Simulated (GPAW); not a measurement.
Convergence study of the k-point mesh at a smearing width of 0.02 eV for Be (P-3m1, 2 atoms in the cell)

```yaml
crystal:
  lattice:
    - [1.13928, -1.97328, 0.00000]
    - [1.13928, 1.97328, 0.00000]
    - [0.00000, 0.00000, 3.56210]
  atoms:
    - { symbol: Be, position: [0.33333, 0.66667, 0.26404] }
    - { symbol: Be, position: [0.66667, 0.33333, 0.75000] }
```

Method of the run: PBE, GPAW PAW datasets PBE (gpaw-data 1.0.1) (plane waves; GPAW).

Base settings: mode = pw; ecut = 850 eV; xc = PBE; kpts = 8 8 5; mesh shift (steps) = 0 0 0; occupations.name = fermi-dirac; occupations.width = 0.1 eV; nbands = -10; convergence.density = 1e-05 e/electron; convergence.energy = 1e-05 eV/electron.

In this ladder: occupations.width = 0.02 eV.

Only quantities that move along the ladder and can be compared are tabulated.

The count of work is k-points × plane waves × bands × iterations; it is no time. 

The starting cell has typed, rounded lattice constants, without a prior relaxation at this level. Its lattice was rescaled by up to half a per cent. One atom was moved a little off its site on purpose. Without a gap this mesh is coarse (it stands for a supercell whose shortest vector is 18 Å).

```tsv
kpts	free energy less the last step's (meV/atom)	pressure (GPa)	largest difference of a force vector from the last step's (eV/Å)	count of work / last
6 6 3	52.47	0.86	0.030	0.0056
7 7 4	56.05	1.09	0.011	0.010
8 8 5	8.44	0.34	0.002	0.013
10 10 6	11.94	0.62	0.011	0.024
12 12 7	-4.80	0.27	0.006	0.037
15 15 8	0.71	0.29	0.002	0.063
18 18 10	2.30	0.31	0.001	0.12
22 22 12	-0.21	0.32	0.001	0.19
26 26 15	-1.27	0.32	0.001	0.31
32 32 18	0.21	0.32	0.001	0.56
39 39 22	0.00	0.32	0.000	1.0
```

Coarsest kpts that holds the free energy within 2 meV/atom of the last step, with all finer ones: 22 22 12, at 0.19 of the last step's count of work; the step before is off by 2.3 meV/atom.

Coarsest kpts that holds the forces within 0.02 eV/Å of the last step, with all finer ones: 7 7 4, at 0.010 of the last step's count of work; the step before is off by 0.030 eV/Å.

Coarsest kpts that holds the pressure within 0.5 GPa of the last step, with all finer ones: 8 8 5, at 0.013 of the last step's count of work; the step before is off by 0.77 GPa.
